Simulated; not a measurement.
```yaml
crystal:
  lattice:
    - [3.12859, 0.00000, 0.00000]
    - [-1.56430, 2.70944, 0.00000]
    - [0.00000, 0.00000, 5.01696]
  atoms:
    - { symbol: Al, position: [0.66667, 0.33333, 0.49929] }
    - { symbol: Al, position: [0.33333, 0.66667, 0.99929] }
    - { symbol: N, position: [0.66667, 0.33333, 0.88071] }
    - { symbol: N, position: [0.33333, 0.66667, 0.38071] }
```

Space group of this cell: P6_3mc, wurtzite. The cell is taken as given; by r2SCAN its mean pressure is -4.4 GPa.

Computed with r2SCAN (plane waves, PAW).

The current runs along the normal of the first two printed vectors; no spin-orbit coupling. Scaled by the factor s: all lengths (ions clamped). Meshes 12×12×6 and 12×12 across the current in all rows.

| s | mean pressure (GPa) | slowest mid-gap decay constant κ (1/Å) |
|---|---|---|
| 0.98 | 8.9 | 0.306 |
| 1.00 | -4.4 | 0.281 |
| 1.02 | -14.6 | ? |

Question: Take the slope of the slowest mid-gap decay constant κ against ln s from the two given rows, extrapolate to s = 1.02, and say what the run there gives.

Answer: Slope = (0.306 − 0.281) / ln 0.98 = -1.24 1/Å. The line gives 0.281 + (-1.24) × ln 1.02 = 0.256 1/Å. The run gives 0.257 1/Å, on the line to within the rounding of the table.
